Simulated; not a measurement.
**Pressure series in Lu**

Take Lu in the hcp (Mg type) structure (space group P6_3/mmc, No. 194) as the base.

```yaml
crystal:
  lattice:
    - [3.50429, 0.00000, 0.00000]
    - [-1.75215, 3.03481, 0.00000]
    - [0.00000, 0.00000, 5.45222]
  atoms:
    - { symbol: Lu, position: [0.33333, 0.66667, 0.75000] }
    - { symbol: Lu, position: [0.66667, 0.33333, 0.25000] }
```

Cell and atoms are relaxed at each pressure.

Method: r2SCAN (PAW; 500 eV plane waves; spin-orbit coupling left out).

Notes on the quantities. enthalpy: H = E + PV relative to the base's energy.

```csv
change,lattice parameter a,enthalpy,c/a ratio
base,3.504 Å,–,1.556
pressure −2 GPa,(withheld),-0.37 eV/atom,(withheld)
pressure −1 GPa,3.529 Å,-0.18 eV/atom,1.558
pressure 0.3 GPa,3.497 Å,+0.05 eV/atom,1.555
pressure 0.7 GPa,3.488 Å,+0.13 eV/atom,1.554
pressure 1.5 GPa,3.471 Å,+0.27 eV/atom,1.553
pressure 3 GPa,3.441 Å,+0.53 eV/atom,1.550
pressure 5 GPa,3.405 Å,+0.86 eV/atom,1.548
pressure 7.5 GPa,3.365 Å,+1.27 eV/atom,1.545
pressure 10 GPa,3.330 Å,+1.66 eV/atom,1.542
```

Question: Fill in the withheld entries from the trend.

Answer: 
- pressure −2 GPa, lattice parameter a: 3.555 Å
- pressure −2 GPa, c/a ratio: 1.562

Load acts through the strain it causes; cell and atoms are relaxed under it. Stability against distortions was not tested. No other phases were tried under pressure.
